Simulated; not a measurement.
A self-consistent single point of a (111) slab of SrF2 (cut from a parent of space group no. 225; 9 atoms in the cell) with the unnamed code.

Method: PBE (plane waves, PAW; the unnamed code).

The change in words: vacuum of 4 angstrom (first run: 14 Å). Reference geometry:
```yaml
crystal:
  lattice:
    - [4.08071, 0.00000, 0.00000]
    - [2.04036, 3.53400, 0.00000]
    - [0.00000, 0.00000, 22.32971]
  atoms:
    - { symbol: F, position: [0.66667, 0.66667, 0.31348] }
    - { symbol: F, position: [0.33333, 0.33333, 0.38809] }
    - { symbol: F, position: [0.00000, 0.00000, 0.46270] }
    - { symbol: F, position: [0.66667, 0.66667, 0.53730] }
    - { symbol: F, position: [0.33333, 0.33333, 0.61191] }
    - { symbol: F, position: [0.00000, 0.00000, 0.68652] }
    - { symbol: Sr, position: [0.00000, 0.00000, 0.35079] }
    - { symbol: Sr, position: [0.33333, 0.33333, 0.50000] }
    - { symbol: Sr, position: [0.66667, 0.66667, 0.64921] }
```

Reference input (self-consistent single point, DFT, PBE, plane waves, default PAW files): basis.ecutwfc = 420 eV; kpoints.mp_grid.grid = 6 6 1; hamiltonian.xc = pbe; hamiltonian.pseudopotentials = {kind: paw} (the program's default PAW files); scf.occupations.method = fermi_dirac; scf.occupations.width = 0.02 eV. This run's input differs from it in these lines:

Unnamed-code input:
```diff
@@ -5,13 +5,13 @@
     - [2.040357, 3.534001, 0.000000]
-    - [0.000000, 0.000000, 22.329711]
+    - [0.000000, 0.000000, 12.329697]
   atoms:
-    - { symbol: F, position: [0.666667, 0.666667, 0.313484] }
-    - { symbol: F, position: [0.333333, 0.333333, 0.388088] }
-    - { symbol: F, position: [0.000000, 0.000000, 0.462698] }
-    - { symbol: F, position: [0.666667, 0.666667, 0.537302] }
-    - { symbol: F, position: [0.333333, 0.333333, 0.611912] }
-    - { symbol: F, position: [0.000000, 0.000000, 0.686516] }
-    - { symbol: Sr, position: [0.000000, 0.000000, 0.350788] }
-    - { symbol: Sr, position: [0.333333, 0.333333, 0.500002] }
-    - { symbol: Sr, position: [0.666667, 0.666667, 0.649212] }
+    - { symbol: F, position: [0.666667, 0.666667, 0.162210] }
+    - { symbol: F, position: [0.333333, 0.333333, 0.297322] }
+    - { symbol: F, position: [0.000000, 0.000000, 0.432444] }
+    - { symbol: F, position: [0.666667, 0.666667, 0.567556] }
+    - { symbol: F, position: [0.333333, 0.333333, 0.702678] }
+    - { symbol: F, position: [0.000000, 0.000000, 0.837790] }
+    - { symbol: Sr, position: [0.000000, 0.000000, 0.229769] }
+    - { symbol: Sr, position: [0.333333, 0.333333, 0.500004] }
+    - { symbol: Sr, position: [0.666667, 0.666667, 0.770231] }
 basis:
```

Output, abridged:

```
SCF iter   1: F=—  HF=-15501.012209 eV  |F-HF|=—  |Δ(HF+E_count)|=         —  Δρ=8.42e-4  dr2=2.67e-3  ethr=1.77e-3  ⟨swp⟩=10.3  Hψ=1850  notcnv=0
all-band conjugate gradients solve this SCF's bands
preconditioner: auto → Resta (q_TF=auto, 2.347 Å⁻¹)
SCF iter   2: F=—  HF=-15501.013942 eV  |F-HF|=—  |Δ(HF+E_count)|=   1.73e-3  Δρ=7.19e-4  dr2=1.09e-3  ethr=3.71e-6  ⟨swp⟩=2.9  Hψ=752  notcnv=0  defer=26
   [... lines left out ...]
SCF iter   4: F=—  HF=-15501.013817 eV  |F-HF|=—  |Δ(HF+E_count)|=   3.45e-5  Δρ=1.83e-4  dr2=5.81e-5  ethr=4.04e-7  ⟨swp⟩=2.4  Hψ=505  notcnv=0  defer=26
SCF iter   5: F=—  HF=-15501.013992 eV  |F-HF|=—  |Δ(HF+E_count)|=   1.75e-4  Δρ=5.52e-5  dr2=4.43e-6  ethr=8.07e-8  ⟨swp⟩=2.0  Hψ=513  notcnv=0  defer=26
SCF iter   6: F=—  HF=-15501.013991 eV  |F-HF|=—  |Δ(HF+E_count)|=   3.70e-7  Δρ=3.72e-5  dr2=1.62e-6  ethr=6.15e-9  ⟨swp⟩=2.0  Hψ=511  notcnv=0  defer=26
SCF iter   7: F=-15501.013991 eV  HF=-15501.013991 eV  |F-HF|=3.37e-8  |Δ(HF+E_count)|=   3.27e-7  Δρ=6.82e-6  dr2=8.54e-8  ethr=1.39e-10  ⟨swp⟩=11.0  Hψ=1828  notcnv=0
SCF 1 converged in 7 iterations: F = -15501.013991 eV  dr2 = 8.54e-8
Free energy (F): -15501.013991 eV
Internal energy: -15501.013991 eV  (E = F + TS)
E sigma→0 (E₀):  -15501.013991 eV
Fermi energy:    4.402850 eV
--- Forces (eV/Å), atoms counted from 1 ---
  atom   1  F      0.00000000     0.00000000    -0.08454982
  atom   2  F     -0.00000000    -0.00000000     0.07420789
  atom   3  F      0.00000000     0.00000000    -0.08537906
  atom   4  F     -0.00000000    -0.00000000     0.08537906
  atom   5  F      0.00000000     0.00000000    -0.07420789
  atom   6  F     -0.00000000    -0.00000000     0.08454982
  atom   7  Sr    -0.00000000    -0.00000000    -0.20893580
  atom   8  Sr    -0.00000000     0.00000000     0.00000000
  atom   9  Sr     0.00000000     0.00000000     0.20893580
--- Stress (GPa, compression-positive) ---
        0.445426       0.000000      -0.000000
        0.000000       0.445426      -0.000000
       -0.000000      -0.000000       1.267299
  P = ⅓ Tr σ = 0.7194 GPa (7.194 kbar)
  The stress holds the Pulay correction. Without it, at fixed plane waves, as pw.x and ABINIT print it: P = 0.3151 GPa
```

The run converged in 7 iterations. Against the reference run the free energy drops by 2.5 meV/atom, the largest force goes from 0.189 to 0.209 eV/Å and the gap on the mesh goes from 6.459 to 6.126 eV.

The starting cell has typed, rounded lattice constants, without a prior relaxation at this level. The slab is cut from that crystal, and its faces are unrelaxed. Its lattice was rescaled by up to half a per cent. Spin polarisation is off, as suits this closed-shell insulator; a gap of a slab can lie between surface states.
